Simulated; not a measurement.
Step 2 of the relaxation of O on the N site in wurtzite GaN, charge +1: positions (Å) and forces (eV/Å). These are PBE, PAW (plane waves to 420 eV) values and carry that method's errors. 2×2×2 shifted k-points, no spin polarisation. The relaxation began from host sites, with small random moves. Other starts of this defect can end lower.

```
96
Lattice="9.6554 0.0000 0.0000 0.0000 11.1491 0.0000 0.0000 0.0000 10.4862" Properties=species:S:1:pos:R:3:forces:R:3 pbc="T T T"
Ga     0.0140     1.8699     5.2557   -0.4424   -0.1552    0.1865
Ga     0.0013     3.7881     2.6550   -0.3066    0.2232   -0.0618
Ga     1.6926     0.8871     2.6346   -0.1385   -0.1558    0.2973
Ga     1.6158     4.6518     5.2478   -0.1018    0.0232    0.1019
O     -0.0320     1.8597     1.9484    0.2753    0.0001    0.3383
N     -0.0170     3.7087     4.5902    0.2809   -0.0166    0.0249
N      1.5871     0.9412     4.5940    0.2588   -0.0968   -0.2283
N      1.5952     4.6200     1.9890    0.2072    0.0802   -0.3868
Ga    -0.0262     1.8536    10.4337    0.4512    0.1499   -0.5324
Ga    -0.0038     3.7226     7.8908   -0.0639    0.0249   -0.4348
Ga     1.6007     0.9261     7.8728    0.0959   -0.0568    0.0056
Ga     1.6266     4.6375    10.4594   -0.3058    0.2859    0.4019
N      0.0003     1.8629     7.2435   -0.0416    0.0160   -0.2377
N      0.0080     3.7091     9.8449   -0.3123    0.0700    0.4712
N      1.6021     0.9281     9.8694   -0.0024    0.1764    0.0367
N      1.6003     4.6468     7.2315   -0.0130   -0.0562   -0.1603
Ga    -0.0010     7.4299     5.2375   -0.1218    0.0186    0.0676
Ga     0.0040     9.2548     2.6077   -0.1270    0.4290    0.3124
Ga     1.6125     6.5010     2.6199   -0.0398    0.0202    0.0318
Ga     1.6000    10.2143     5.2558    0.0416   -0.0252   -0.1359
N     -0.0008     7.4275     1.9704    0.0237   -0.2250   -0.1229
N     -0.0042     9.2907     4.5998    0.0299    0.0205   -0.2435
N      1.6032     6.5064     4.5939    0.0494   -0.1163   -0.0445
N      1.6203    10.2133     1.9697   -0.3812    0.2267    0.0614
Ga    -0.0024     7.4299    10.4741    0.0271    0.0065    0.0186
Ga     0.0030     9.2890     7.8622   -0.1136   -0.0282   -0.0446
Ga     1.6090     6.5065     7.8573   -0.0797    0.0851    0.0203
Ga     1.6242    10.2187    10.4941   -0.1726   -0.2359   -0.3665
N     -0.0032     7.4349     7.2115    0.0532   -0.0260    0.0124
N     -0.0041     9.2834     9.8323    0.2427    0.2056    0.1597
N      1.6075     6.5038     9.8352    0.0109   -0.1247    0.0453
N      1.6080    10.2199     7.2186    0.0101    0.1050    0.0771
Ga     3.2229     1.8680     5.2564   -0.0104   -0.1046    0.0269
Ga     3.2136     3.6984     2.6296    0.1635    0.5139    0.2146
Ga     4.8414     0.9234     2.6330   -0.1737    0.0344   -0.0639
Ga     4.8304     4.6548     5.2492   -0.0154   -0.0253    0.0089
N      3.2034     1.8791     1.9846    0.2425   -0.3744   -0.4045
N      3.2148     3.7167     4.6142    0.0316    0.0219   -0.1767
N      4.8282     0.9323     4.5987   -0.1108   -0.0324   -0.0008
N      4.8306     4.6422     1.9703   -0.3721    0.0726   -0.0221
Ga     3.2307     1.8873    10.4556   -0.1731   -0.3791    0.3474
Ga     3.2121     3.7222     7.8569    0.0945    0.0047    0.0484
Ga     4.8253     0.9213     7.8541    0.0268   -0.0054   -0.0693
Ga     4.8253     4.6585    10.4780    0.0452    0.0466    0.0234
N      3.2128     1.8573     7.2342   -0.0559   -0.0045   -0.0955
N      3.2144     3.7219     9.8492    0.2140    0.0718   -0.2893
N      4.8154     0.9285     9.8286    0.0421   -0.0630    0.0920
N      4.8249     4.6513     7.2264   -0.0543   -0.0632   -0.0957
Ga     3.2128     7.4371     5.2368    0.0631   -0.0047    0.0382
Ga     3.2139     9.2900     2.6171    0.3329   -0.2186    0.1594
Ga     4.8277     6.5076     2.6239   -0.0476   -0.0066   -0.0381
Ga     4.8293    10.2111     5.2334   -0.0048    0.0867    0.1106
N      3.2111     7.4294     1.9726    0.0404    0.0213   -0.0538
N      3.2163     9.2988     4.5916   -0.1186   -0.0053   -0.0352
N      4.8221     6.5058     4.5921    0.0546    0.0297    0.0297
N      4.8284    10.2237     1.9709   -0.0719    0.0279   -0.0278
Ga     3.2166     7.4315    10.4780    0.0169   -0.0108    0.0233
Ga     3.2185     9.2861     7.8583    0.0457    0.0234   -0.0602
Ga     4.8257     6.5091     7.8541    0.0316    0.0601    0.0527
Ga     4.8228    10.2074    10.4775    0.0567    0.1363    0.0139
N      3.2131     7.4307     7.2126    0.0244    0.0362   -0.0383
N      3.2248     9.2876     9.8290   -0.1731    0.0407    0.1179
N      4.8287     6.5119     9.8346   -0.0739   -0.0650   -0.0252
N      4.8253    10.2185     7.2098   -0.0126   -0.0170   -0.0174
Ga     6.4355     1.8606     5.2428   -0.1306    0.0776    0.1465
Ga     6.4169     3.7448     2.6138    0.1338   -0.3537    0.3650
Ga     7.9815     0.9146     2.6253   -0.0720   -0.5636    0.5181
Ga     8.0428     4.6438     5.2490   -0.1974    0.1170   -0.0024
N      6.4468     1.8625     1.9763   -0.1706    0.2514   -0.3404
N      6.4337     3.7106     4.6079   -0.0108    0.1265   -0.2436
N      8.0306     0.9272     4.6109    0.4866    0.2296   -0.5225
N      8.0340     4.6468     1.9802    0.2349   -0.3005   -0.2318
Ga     6.4177     1.8413    10.4554    0.1474    0.3319    0.2026
Ga     6.4347     3.7257     7.8546    0.0056   -0.0665   -0.0266
Ga     8.0388     0.9256     7.8598    0.0459   -0.0209   -0.1123
Ga     8.0162     4.6561    10.4806    0.3529    0.1427   -0.0873
N      6.4376     1.8571     7.2198   -0.0399    0.0515    0.0587
N      6.4330     3.7302     9.8290   -0.0618   -0.3571    0.1112
N      8.0623     0.9207     9.8513   -0.4193    0.1681   -0.0308
N      8.0470     4.6505     7.2150    0.0770   -0.0958    0.1161
Ga     6.4441     7.4364     5.2314   -0.1034   -0.0487    0.0528
Ga     6.4382     9.2961     2.6133   -0.0539   -0.2011    0.0648
Ga     8.0387     6.4994     2.6072    0.0056    0.2835    0.2475
Ga     8.0466    10.2242     5.2458   -0.0190   -0.2069    0.0242
N      6.4365     7.4297     1.9686   -0.0067    0.1123   -0.0464
N      6.4400     9.2946     4.5894    0.0387    0.0184   -0.0865
N      8.0435     6.4967     4.5884    0.0767   -0.0124   -0.0626
N      8.0499    10.2209     1.9489    0.2582    0.2313    0.3158
Ga     6.4323     7.4410    10.4736   -0.0234    0.0784    0.0563
Ga     6.4354     9.2862     7.8548   -0.0460    0.0551   -0.0174
Ga     8.0438     6.5084     7.8563   -0.0130    0.0791   -0.0689
Ga     8.0557    10.2239    10.4760   -0.1844   -0.4214   -0.1713
N      6.4356     7.4368     7.2079   -0.0054   -0.0688   -0.0285
N      6.4271     9.2984     9.8254    0.2053    0.0666    0.1386
N      8.0394     6.5288     9.8257    0.0458   -0.4131    0.1616
N      8.0419    10.2227     7.2174    0.0906    0.0126    0.0358
```

The cell's energy here lies 0.21 eV above the relaxed end, reached after 5 steps.
